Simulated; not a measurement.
# How far PBE and PBEsol part for ZrO2, x(Hf) = 0.333, 9 atoms, I4/mmm

Take ZrO2 in the fluorite structure (space group Fm-3m, No. 225; a = 5.116 Å) as the base.

(Cell as relaxed with PBE.)

Levels (PAW): PBE (420 eV, scalar-relativistic without spin-orbit coupling); PBEsol (420 eV, spin-orbit coupling left out).

Each level relaxes its own structure.

```csv
base,PBE,PBEsol
volume per atom,11.16 Å³,10.82 Å³
lattice parameter a,5.116 Å,5.064 Å
band gap,3.32 eV,3.33 eV
```

Now apply this change: a fraction x = 0.333 of the Zr sites is given to Hf, ordered in a cell of 9 atoms (starting symmetry I4/mmm) and fully relaxed.

| quantity | PBE | PBEsol |
|---|---|---|
| band gap | 3.36 eV | [?] |
| shortest interatomic distance | 2.209 Å | [?] |
| shift of the gap caused by the change | +0.04 eV | [?] |
| gap character (in this cell's own zone, which can be folded) | indirect, X → Γ | [?] |

Q: Predict the PBEsol column.

A: 
- band gap, PBEsol: 3.36 eV
- shortest interatomic distance, PBEsol: 2.186 Å
- shift of the gap caused by the change, PBEsol: +0.03 eV
- gap character (in this cell's own zone, which can be folded), PBEsol: indirect, X → Γ

PBE's shortest interatomic distance lies 0.023 Å above PBEsol's (1.1 %); the two agree on the band gap and gap character. Neither level is exact; PBEsol is the comparison here, not a measurement.

These are small ordered cells, not random alloys; other orderings at the same x differ. With Hf present, leaving out spin-orbit coupling can change the band edges. Whether these cells are dynamically stable was not tested. This is not the structure that ZrO2 has at room temperature and ambient pressure. This is not the structure that HfO2 has at room temperature and ambient pressure. Labels are those of the standard path for the cell's own space group.
